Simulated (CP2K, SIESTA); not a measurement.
A SIESTA input for a self-consistent single point of W2C (P1, 3 atoms in the cell) (DFT, GGA PBE, numerical atomic orbitals DZP, PseudoDojo PBE standard norm-conserving potentials (rewritten from UPF to PSML)):

```
# files in the folder: W.psml C.psml (PseudoDojo PBE standard)
SystemName  W2C
SystemLabel siesta

NumberOfAtoms                3
NumberOfSpecies              2
%block ChemicalSpeciesLabel
  1 74 W
  2 6 C
%endblock ChemicalSpeciesLabel
LatticeConstant              3.098294 Ang
%block LatticeVectors
     1.000000000    0.000000000    0.000000000
    -0.500000000    0.866025303    0.000000000
     0.000000000    0.000000000    1.523894117
%endblock LatticeVectors
AtomicCoordinatesFormat      Ang
%block AtomicCoordinatesAndAtomicSpecies
     0.007544346    1.768283123    3.481778704  1
     1.552504002    0.919707391    1.147473505  1
    -0.010901347   -0.004789514    0.092219791  2
%endblock AtomicCoordinatesAndAtomicSpecies

XC.functional                GGA
XC.authors                   PBE
PAO.BasisSize                DZP
PAO.EnergyShift              0.01 Ry
MeshCutoff                   400 Ry
%block kgrid.MonkhorstPack
   12   0   0  0.0
    0  12   0  0.0
    0   0   7  0.0
%endblock kgrid.MonkhorstPack
OccupationFunction           FD
ElectronicTemperature        0.1 eV

MaxSCFIterations             150
SCF.Mixer.Method             Pulay
SCF.Mixer.Weight             0.25
SCF.Mixer.History            6
SCF.DM.Tolerance             1.0E-05
Diag.ParallelOverK           true
WriteForces                  true
```

Problem. Write the same calculation as an input for CP2K.

Solution. One input that does it (others would too):

```
&GLOBAL
  PROJECT calc
  RUN_TYPE ENERGY_FORCE
  PRINT_LEVEL LOW
&END GLOBAL
&FORCE_EVAL
  METHOD Quickstep
  STRESS_TENSOR ANALYTICAL
  &DFT
    BASIS_SET_FILE_NAME BASIS_MOLOPT
    POTENTIAL_FILE_NAME GTH_POTENTIALS
    &QS
      METHOD GPW
      EPS_DEFAULT 1E-10
    &END QS
    &MGRID
      CUTOFF 500
      REL_CUTOFF 40
      NGRIDS 5
    &END MGRID
    &SCF
      SCF_GUESS ATOMIC
      EPS_SCF 1E-7
      MAX_SCF 100
      ADDED_MOS 6
      &DIAGONALIZATION
        ALGORITHM STANDARD
      &END DIAGONALIZATION
      &MIXING
        METHOD BROYDEN_MIXING
        ALPHA 0.2
        NBUFFER 8
        BETA 1.5
      &END MIXING
      &SMEAR ON
        METHOD FERMI_DIRAC
        ELECTRONIC_TEMPERATURE [K] 1160.45
      &END SMEAR
    &END SCF
    &KPOINTS
      SCHEME MONKHORST-PACK 12 12 7
      GAMMA_CENTERED T
    &END KPOINTS
    &XC
      &XC_FUNCTIONAL PBE
      &END XC_FUNCTIONAL
    &END XC
    &PRINT
      &MO
        EIGENVALUES T
        OCCUPATION_NUMBERS T
        NDIGITS 8
        FILENAME mo
        &EACH
          QS_SCF 0
        &END EACH
        ADD_LAST NUMERIC
      &END MO
      &MULLIKEN OFF
      &END MULLIKEN
    &END PRINT
  &END DFT
  &SUBSYS
    &CELL
      A 3.09829400 0.00000000 0.00000000
      B -1.54914700 2.68320100 0.00000000
      C 0.00000000 0.00000000 4.72147200
      PERIODIC XYZ
    &END CELL
    &COORD
      SCALED
      W        0.33194500     0.65902000     0.73743500
      W        0.67246600     0.34276500     0.24303300
      C       -0.00441100    -0.00178500     0.01953200
    &END COORD
    &KIND W
      BASIS_SET DZVP-MOLOPT-SR-GTH
      POTENTIAL GTH-PBE-q14
    &END KIND
    &KIND C
      BASIS_SET DZVP-MOLOPT-SR-GTH
      POTENTIAL GTH-PBE-q4
    &END KIND
  &END SUBSYS
  &PRINT
    &FORCES ON
    &END FORCES
    &STRESS_TENSOR ON
    &END STRESS_TENSOR
  &END PRINT
&END FORCE_EVAL
```

Basis, cutoffs, solver keys and any potentials are the target program's own. This input uses DFT PBE, GPW, DZVP-MOLOPT-SR-GTH basis, GTH-PBE potentials (GTH_POTENTIALS).

The starting cell comes from a database of computed structures (which also holds hypothetical and non-ambient phases and stackings), without a prior relaxation at this level. Its lattice was rescaled by a random factor within 2.5 % of one. For this run, on top of that: atoms moved at random.
